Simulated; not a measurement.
Consider the following.

```xyz
3
Lattice="0.0000 3.2187 3.2187 3.2187 0.0000 3.2187 3.2187 3.2187 0.0000" Properties=species:S:1:pos:R:3 pbc="T T T"
Zr     0.0000     0.0000     0.0000
Cl     4.8281     4.8281     4.8281
Cl     1.6094     1.6094     1.6094
```

Spin-polarised, with starting moments of sign Zr+ Cl0 Cl0.

Calculations: r2SCAN (PAW; 500 eV plane waves; scalar-relativistic without spin-orbit coupling), earlier PAW set. Settings: 13×13×13 k-points, 0.05 eV Fermi–Dirac smearing.

Task: Estimate the largest site moment.

Result: 1.22 μB.

Task: Predict the space group.

Result: Fm-3m (No. 225).

The magnetic state is the one reached from the starting moments; the real material's order can differ, and small cells can't hold many antiferromagnetic ones. No phonon test of stability was made. The cell was made from ZrO2 by this change: O → Cl; the result is a hypothetical phase, not in the database extracts checked.
